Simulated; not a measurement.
A periodic cell of LiCl (rock salt) whose third vector is tilted, so that it holds one planar fault; atoms relaxed along the normal.

```
CELL_PARAMETERS angstrom
      3.64160     0.00000     0.00000
     -1.82080     3.15372     0.00000
      1.82080     0.00000    17.84012
ATOMIC_POSITIONS crystal
  Li 0.52791 0.00000 0.94418
  Cl 0.89100 0.00000 0.21801
  Li 0.26913 0.66667 0.12841
  Cl 0.14268 0.66667 0.38131
  Li 0.52058 0.33333 0.29216
  Cl 0.63877 0.33333 0.05580
  Li 0.77230 0.00000 0.45540
  Cl 0.64604 0.00000 0.70791
  Li 0.02398 0.66667 0.61870
  Cl 0.89756 0.66667 0.87154
  Li 0.27568 0.33333 0.78197
  Cl 0.39436 0.33333 0.54461
```

k-points: Γ-centred 8×8×2 mesh; occupations: Fermi-Dirac, 0.050 eV; spin polarisation not allowed. Spin-orbit coupling is left out.

Q: By how much is the crystal slipped, and what fault energy does PBE run with an electronic-structure code give against the unslipped cell?

A: On the {111} plane the upper crystal moved by 6/12 of 1/2<110>, a shift of (1.82, 0.00) Å; the fault energy is 326 mJ/m² at the held height of the stack.
